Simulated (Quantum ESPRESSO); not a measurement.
Input and output of a self-consistent single point for ZnNi (Pm-3m, 2 atoms in the cell) (Quantum ESPRESSO).

Level of theory: vdW-DF2, PseudoDojo standard norm-conserving (PBE) pseudopotentials (plane waves; Quantum ESPRESSO).

```yaml
crystal:
  lattice:
    - [2.90830, 0.00000, 0.00000]
    - [0.00000, 2.90830, 0.00000]
    - [0.00000, 0.00000, 2.90830]
  atoms:
    - { symbol: Ni, position: [0.00000, 0.00000, 0.00000], spin: 2.0 }
    - { symbol: Zn, position: [0.50000, 0.50000, 0.50000] }
```
(The spins are starting values, not results.)

Reference input (self-consistent single point, DFT, PBEsol, plane waves, PseudoDojo standard norm-conserving (PBESOL) pseudopotentials): ecutwfc = 100 Ry; occupations = smearing; smearing = marzari-vanderbilt; degauss = 0.0099958 Ry; nspin = 2; potentials = {Ni: Ni.upf, Zn: Zn.upf}; K_POINTS = automatic 8 8 8 1 1 1; conv_thr = 1e-11 Ry; mixing_beta = 0.2. This run's input differs from it in these lines:

```diff
@@ -19,2 +19,3 @@
    starting_magnetization(1) = 0.111
+   input_dft = 'vdw-df2'
 /
```

Its files differ too (potentials: PseudoDojo standard norm-conserving (PBE)).

Output, abridged:

```
     Self-consistent Calculation

     iteration #  1     ecut=   100.00 Ry     beta= 0.20

---- Real-time Memory Report at c_bands before calling an iterative solver
            97 MiB given to the printing process from OS
            63 MiB allocation reported by mallinfo(arena+hblkhd)
------------------

     -----------------------------------------------
     Non-local corr. energy    =       0.94068419 Ry
     -----------------------------------------------

     total energy              =    -755.06930075 Ry
     estimated scf accuracy    <       0.78451433 Ry

     total magnetization       =     0.21 Bohr mag/cell
   [... lines left out ...]

     iteration # 23     ecut=   100.00 Ry     beta= 0.20

---- Real-time Memory Report at c_bands before calling an iterative solver
           152 MiB given to the printing process from OS
            88 MiB allocation reported by mallinfo(arena+hblkhd)
------------------

     -----------------------------------------------
     Non-local corr. energy    =       0.93543937 Ry
     -----------------------------------------------

     Magnetic moment per site  (integrated on atomic sphere of radius R)
     atom   1 (R=0.357)  charge= 16.7992  magn=  0.1429
     atom   2 (R=0.357)  charge= 18.5759  magn=  0.0038
     End of self-consistent calculation

     the Fermi energy is    17.3894 ev

!    total energy              =    -755.20495647 Ry
     estimated scf accuracy    <          6.7E-12 Ry
     smearing contrib. (-TS)   =      -0.00031925 Ry
     internal energy E=F+TS    =    -755.20463722 Ry

     total magnetization       =     0.15 Bohr mag/cell
     absolute magnetization    =     0.16 Bohr mag/cell

     convergence has been achieved in  23 iterations

     -----------------------------------------------
     Non-local corr. energy    =       0.93543937 Ry
     -----------------------------------------------

     Forces acting on atoms (cartesian axes, Ry/au):

     atom    1 type  1   force =     0.00000000    0.00000000    0.00000000
     atom    2 type  2   force =     0.00000000    0.00000000    0.00000000

   [... lines left out ...]
     Total force =     0.000000     Total SCF correction =     0.000000
   [... lines left out ...]
     Non-local corr. energy    =       0.93543937 Ry
     -----------------------------------------------

          total   stress  (Ry/bohr**3)                   (kbar)     P=       68.88
   0.00046822   0.00000000   0.00000000           68.88        0.00        0.00
   0.00000000   0.00046822   0.00000000            0.00       68.88        0.00
   0.00000000   0.00000000   0.00046822            0.00        0.00       68.88

   JOB DONE.
```

The run converged in 23 iterations. Against the reference run the pressure goes from -10.14 to 6.89 GPa and the size of the net moment moves little (0.08 to 0.07 μB/atom).

The starting cell comes from a database of published, mostly measured structures (it also holds non-ambient and calculated ones), without a prior relaxation at this level. The moments shrank to a small part of their start, a low-spin state that need not be the lowest. With a pressure of about 7 GPa the cell is away from its equilibrium volume at this level.

Cost on one core of a shared machine: roughly 4 min.
